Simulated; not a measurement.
Related cells compared by their net magnetic moment of the cell.

Cell A: a supercell of 72 sites of SiC (4H, P6₃mc) with Cr on a Si site (4 C at 1.95 Å), k-point mesh 3×3×2.
```
CELL_PARAMETERS angstrom
      9.28236     0.00000     0.00000
     -4.64118     8.03876     0.00000
      0.00000     0.00000    10.12934
ATOMIC_POSITIONS crystal
  Si 0.22201 0.11069 0.93797
  Si 0.11042 0.22202 0.43746
  Si 0.00002 0.99998 0.68773
  Si 0.99998 0.00002 0.18784
  C  0.22196 0.11058 0.75020
  C  0.11086 0.22194 0.24967
  C  0.99993 0.00007 0.50038
  C  0.99998 0.00002 0.00050
  Si 0.22209 0.44438 0.93822
  Si 0.11042 0.55506 0.43746
  Si 0.00013 0.33340 0.68774
  Si 0.99989 0.33328 0.18781
  C  0.22205 0.44436 0.75029
  C  0.11086 0.55559 0.24967
  C  0.99976 0.33321 0.50034
  C  0.99988 0.33327 0.00054
  Si 0.22201 0.77799 0.93797
  Si 0.11111 0.88889 0.43771
  Si 0.00002 0.66671 0.68773
  Si 0.99998 0.66663 0.18784
  C  0.22196 0.77804 0.75020
  C  0.11111 0.88889 0.24977
  C  0.99993 0.66653 0.50038
  C  0.99998 0.66663 0.00050
  Si 0.55550 0.11108 0.93778
  Si 0.44494 0.22202 0.43746
  Si 0.33329 0.99998 0.68773
  Si 0.33337 0.00002 0.18784
  C  0.55552 0.11109 0.74963
  C  0.44441 0.22194 0.24967
  C  0.33347 0.00007 0.50038
  C  0.33337 0.00002 0.00050
  Si 0.55562 0.44438 0.93822
  Cr 0.44444 0.55556 0.43780
  Si 0.33331 0.33328 0.68901
  Si 0.33298 0.33262 0.18778
  C  0.55564 0.44436 0.75029
  C  0.44444 0.55556 0.24466
  C  0.33035 0.32737 0.50234
  C  0.33305 0.33277 0.00021
  Si 0.55562 0.77791 0.93822
  Si 0.44494 0.88958 0.43746
  Si 0.33331 0.66669 0.68901
  Si 0.33298 0.66702 0.18778
  C  0.55564 0.77795 0.75029
  C  0.44441 0.88914 0.24967
  C  0.33035 0.66965 0.50234
  C  0.33305 0.66695 0.00021
  Si 0.88892 0.11108 0.93778
  Si 0.77778 0.22222 0.43789
  Si 0.66660 0.99987 0.68774
  Si 0.66672 0.00011 0.18781
  C  0.88891 0.11109 0.74963
  C  0.77778 0.22222 0.24986
  C  0.66679 0.00024 0.50034
  C  0.66673 0.00012 0.00054
  Si 0.88892 0.44450 0.93778
  Si 0.77798 0.55506 0.43746
  Si 0.66660 0.33340 0.68774
  Si 0.66672 0.33328 0.18781
  C  0.88891 0.44448 0.74963
  C  0.77806 0.55559 0.24967
  C  0.66679 0.33321 0.50034
  C  0.66673 0.33327 0.00054
  Si 0.88931 0.77799 0.93797
  Si 0.77798 0.88958 0.43746
  Si 0.66672 0.66669 0.68901
  Si 0.66738 0.66702 0.18778
  C  0.88942 0.77804 0.75020
  C  0.77806 0.88914 0.24967
  C  0.67263 0.66965 0.50234
  C  0.66723 0.66695 0.00021
```

Cell B: a supercell of 72 sites of SiC (4H, P6₃mc) with Cr on a C site (4 Si at 2.21–2.27 Å); one of these Si is pushed 0.9 Å off its own lattice site, away from the Cr (3 C at 1.86 Å and 1 Cr at 2.21 Å and 3 Si at 2.46 Å), k-point mesh 3×3×2.
```xyz
72
Lattice="9.2824 0.0000 0.0000 -4.6412 8.0388 0.0000 0.0000 0.0000 10.1293" Properties=species:S:1:pos:R:3 pbc="T T T"
Si     1.5497     0.8820     9.4634
Si    -0.0159     1.7772     4.4129
Si    -0.0011     0.0006     6.9466
Si     0.0015    -0.0009     1.8723
C      1.5365     0.8702     7.5674
C     -0.0269     1.7709     2.5194
C      0.0004    -0.0002     5.0495
C      0.0009    -0.0005    -0.0209
Si    -0.0084     3.5807     9.4634
Si    -1.5471     4.4659     4.4180
Si    -1.5471     2.6784     6.9466
Si    -1.5471     2.6813     1.8723
C     -0.0252     3.5751     7.5674
C     -1.5471     4.4644     2.5088
C     -1.5471     2.6800     5.0495
C     -1.5471     2.6807    -0.0209
Si    -1.5471     6.2524     9.4714
Si    -3.0942     7.1456     4.4180
Si    -3.0921     5.3603     6.9525
Si    -3.0872     5.3632     1.8807
C     -1.5471     6.2524     7.5750
C     -3.0955     7.1464     2.5088
C     -3.0908     5.3611     5.0544
C     -3.0937     5.3594    -0.0184
Si     4.6385     0.8820     9.4634
Si     3.0941     1.7767     4.4235
Si     3.0941    -0.0023     6.9525
Si     3.0941    -0.0080     1.8807
C      4.6518     0.8702     7.5674
C      3.0941     1.7648     2.5256
C      3.0941    -0.0038     5.0544
C      3.0941    -0.0005    -0.0184
Si     3.0941     3.5728    10.4270
Si     1.5387     4.4708     4.4235
Si     1.5064     2.6561     6.8865
Si     1.5142     2.6606     1.9547
Cr     3.0941     3.5728     8.2186
C      1.5283     4.4768     2.5256
C      1.5325     2.6712     5.0015
C      1.5053     2.6555     0.0016
Si     1.5360     6.2557     9.4634
Si     0.0001     7.1456     4.4180
Si    -0.0020     5.3603     6.9525
Si    -0.0070     5.3632     1.8807
C      1.5325     6.2730     7.5674
C      0.0014     7.1464     2.5088
C     -0.0033     5.3611     5.0544
C     -0.0005     5.3594    -0.0184
Si     7.7353     0.8932     9.4721
Si     6.2041     1.7772     4.4129
Si     6.1893     0.0006     6.9466
Si     6.1867    -0.0009     1.8723
C      7.7353     0.8932     7.5700
C      6.2151     1.7709     2.5194
C      6.1878    -0.0002     5.0495
C      6.1873    -0.0005    -0.0209
Si     6.1966     3.5807     9.4634
Si     4.6496     4.4708     4.4235
Si     4.6819     2.6561     6.8865
Si     4.6740     2.6606     1.9547
C      6.2134     3.5751     7.5674
C      4.6599     4.4768     2.5256
C      4.6557     2.6712     5.0015
C      4.6830     2.6555     0.0016
Si     4.6522     6.2557     9.4634
Si     3.0941     7.1639     4.4129
Si     3.0941     5.4062     6.8865
Si     3.0941     5.3971     1.9547
C      4.6558     6.2730     7.5674
C      3.0941     7.1766     2.5194
C      3.0941     5.3760     5.0015
C      3.0941     5.4074     0.0016
```

Computed with an electronic-structure code (plane waves, PAW), the program's default PAW set, cutoff 420 eV, 500 eV for r2SCAN. The structures are at rest with PBE, within the held lattices; other levels are single points on them. HSE06 runs on coarser k-point meshes. Neutral cells; Fermi-Dirac smearing of at most 0.05 eV in the solids, energies taken to zero width. The lattices are those relaxed with PBE, so at other levels the solids can be strained, which adds to the spread. Larger cells are relaxed from a start prepared with the learned potential CHGNet, on a coarser mesh till forces fall under 0.03 eV/Å, which some starts already meet. The structures are the rest points that the relaxations reached, not proven lowest. Spin states are those reached from the starting moments, not proven ground states. No correction for cell size. A dispersion term ran beside these levels; it doesn't touch the electrons. Collinear spins.

Problem. What does HSE06 give for the net magnetic moment of the cell of each cell (μB)?

Solution. 
```csv
cell,HSE06
A,2.00
B,2.00
```

With HSE06 the value differs by no more than 0 μB between the cells.

Problem. And at the other levels?

Solution. 
| cell | PBE | r2SCAN |
|---|---|---|
| A | 2.00 | 2.00 |
| B | 2.00 | 2.00 |

With PBE the value differs by no more than 0 μB between the cells. With r2SCAN the value differs by no more than 0 μB between the cells.

The program is a code for electronic structure.
